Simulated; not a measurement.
The reference is Mg₂Sn (space group Fm-3m, No. 225; a = 6.6638 Å; relaxed with 0.1 eV smearing). Axes: x, y, z lie along the cube axes.

All numbers come from an electronic-structure code, LDA, PAW, cutoff 420 eV, no spin-orbit coupling.

Before the change:

```
Property                         Value
-----------------------------  -------
Shortest interatomic distance  2.886 Å
Band gap                          zero
```

Modification: uniaxial strain ε_zz = +1.50 %, all other strain components held at zero, atoms relaxed at fixed cell.

### Question
Predict the new energy relative to the base.

### Answer
The energy rises by 1.3 meV/atom.

### Question
How does this affect the stress?

### Answer
The stress (xx, yy, zz, yz, xz, xy; compression positive) is (-0.4, -0.4, -1.2, 0.0, 0.0, 0.0) GPa.

### Question
What happens to the shortest interatomic distance?

### Answer
The shortest interatomic distance goes up by 0.014 Å to 2.900 Å.

### Question
What does the calculation give for the band gap after the change?

### Answer
The band gap is still zero.

No phonon test of stability was made.
